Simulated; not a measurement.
Consider the energy of configuration A over configuration B. The value is E(A) − E(B).

Cell A: a slab of composition Si32H10O, 43 atoms, rectangular cell of 8.01 × 7.70 Å (61.6 Å²), symmetry P1 within 0.02 Å, 12.2 Å thick under 16 Å of vacuum, in-plane vectors held at the given values, so it may be strained; planes from bottom to top: H4 | Si4 × 7 | H | Si3 | Si | H5O, its two faces unlike (dipole correction applied); a model cell; spin state with PBE: run without spin, k-point mesh 3×3×1.
```xyz
43
Lattice="8.0065 0.0000 0.0000 0.0000 7.6986 0.0000 0.0000 0.0000 28.5271" Properties=species:S:1:pos:R:3 pbc="T T T"
Si     0.0034     0.7737     9.5160
Si     1.9984     0.1461    10.6684
Si     1.9913     1.9149    12.2136
Si     7.9866     1.9015    13.4575
Si    -0.0049     7.6729    14.8051
Si     2.0372     7.6095    16.0661
Si     2.0827     1.9992    17.1338
Si     7.2351     3.0325    19.2611
Si     8.0137     3.1841     9.5747
Si     1.9997     3.7724    10.7613
Si     2.0039     5.8442    11.9380
Si     7.9851     5.8563    13.2498
Si     7.9704     3.9297    14.5946
Si     1.9728     3.9289    15.8160
Si     1.9456     5.6496    17.4054
Si     7.9407     5.2393    18.6433
Si     3.9905     0.7763     9.5130
Si     5.9980     0.1450    10.6383
Si     5.9924     1.9060    12.1921
Si     3.9983     1.9158    13.4638
Si     4.0534     7.6700    14.7853
Si     6.0220     0.0454    16.1941
Si     5.9588     2.1195    17.4157
Si     3.9115     2.6428    18.4561
Si     3.9942     3.1870     9.5762
Si     6.0060     3.7606    10.7338
Si     6.0077     5.8348    11.8888
Si     4.0344     5.8473    13.2445
Si     4.0176     3.9401    14.6176
Si     6.0050     3.9469    15.9151
Si     5.9549     5.7383    17.4359
Si     3.9404     5.0541    18.5533
H      6.1186     3.4024    20.2021
H      7.9873     6.0298    19.9217
H      3.8399     2.0675    19.8435
H      3.9186     5.5064    19.9845
H      8.0233     0.3074     8.0872
H      8.0240     3.7218     8.1708
H      3.9724     0.3120     8.0838
H      3.9793     3.7274     8.1734
O      0.1732     2.0874    20.2566
H      1.0063     1.7719    19.8713
H      0.7897     2.0285    17.9018
```

Cell B: a slab of composition Si32H10O, 43 atoms, rectangular cell of 8.01 × 7.70 Å (61.6 Å²), symmetry P1 within 0.02 Å, 12.1 Å thick under 17 Å of vacuum, in-plane vectors held at the given values, so it may be strained; planes from bottom to top: H4 | Si4 × 8 | H6O; a model cell; spin state with PBE: run without spin, k-point mesh 3×3×1.
```
CELL_PARAMETERS angstrom
      8.00650     0.00000     0.00000
      0.00000     7.69855     0.00000
      0.00000     0.00000    28.78341
ATOMIC_POSITIONS crystal
  Si 0.99808 0.10013 0.32997
  Si 0.24815 0.01810 0.36946
  Si 0.24814 0.24698 0.42331
  Si 0.99815 0.24649 0.46693
  Si 0.99859 0.99652 0.51379
  Si 0.24811 0.99870 0.56039
  Si 0.24822 0.26645 0.60155
  Si 0.99763 0.34197 0.64173
  Si 0.99807 0.41340 0.33228
  Si 0.24815 0.48868 0.37300
  Si 0.24814 0.75818 0.41346
  Si 0.99838 0.76005 0.45995
  Si 0.99865 0.50956 0.50669
  Si 0.24810 0.50726 0.55062
  Si 0.24800 0.73826 0.60386
  Si 0.99757 0.65487 0.64292
  Si 0.49822 0.10013 0.32997
  Si 0.74815 0.01789 0.36951
  Si 0.74814 0.24677 0.42335
  Si 0.49811 0.24648 0.46693
  Si 0.49764 0.99648 0.51378
  Si 0.74812 0.99938 0.55995
  Si 0.74810 0.26845 0.60059
  Si 0.49871 0.34223 0.64178
  Si 0.49824 0.41340 0.33228
  Si 0.74815 0.48860 0.37309
  Si 0.74815 0.75802 0.41360
  Si 0.49790 0.76005 0.45994
  Si 0.49755 0.50958 0.50668
  Si 0.74808 0.50937 0.55005
  Si 0.74808 0.73914 0.60368
  Si 0.49849 0.65517 0.64291
  H  0.99447 0.27528 0.69072
  H  0.99619 0.71606 0.69279
  H  0.50210 0.27602 0.69080
  H  0.49938 0.71724 0.69272
  H  0.99808 0.04021 0.28028
  H  0.99793 0.48367 0.28354
  H  0.49823 0.04022 0.28028
  H  0.49839 0.48366 0.28354
  O  0.25027 0.00603 0.69805
  H  0.34478 0.92762 0.70158
  H  0.15417 0.92990 0.70169
```

Plane-wave PAW calculations with the program, its default PAW set, cutoff 420 eV, 500 eV for r2SCAN. The structures are at rest with PBE+D3(BJ), within the held lattices; other levels are single points on them. HSE06 runs on coarser k-point meshes, mended by the PBE difference between the two meshes. Neutral cells; Fermi-Dirac smearing of at most 0.05 eV in the solids, energies taken to zero width. The lattices are those relaxed with PBE+D3(BJ) or held as stated, so at other levels the solids can be strained, which adds to the spread. Larger cells are relaxed from a start prepared with the learned potential CHGNet, on a coarser mesh till forces fall under 0.03 eV/Å, which some starts already meet. A dispersion term (D3(BJ), or D4 for r2SCAN) was computed beside these levels and is taken off wherever the name lacks it. No zero-point or thermal terms. The structures are the rest points that the relaxations reached, not proven lowest. No correction for cell size.

**Question.** What is the computed value (PBE+D3(BJ))?

**Answer.** 0.10 eV for A less B, so B lies lower.

**Question.** What do the other levels give, and how wide is the spread?

**Answer.** 
| Functional | value (eV) | less PBE+D3(BJ) |
|---|---|---|
| PBE | 0.07 | -0.03 |
| r2SCAN | -0.01 | -0.11 |
| r2SCAN+D4 | -0.01 | -0.11 |
| HSE06 | 0.07 | -0.03 |

The levels shown span 0.11 eV, from r2SCAN (-0.01) to PBE+D3(BJ) (0.10).
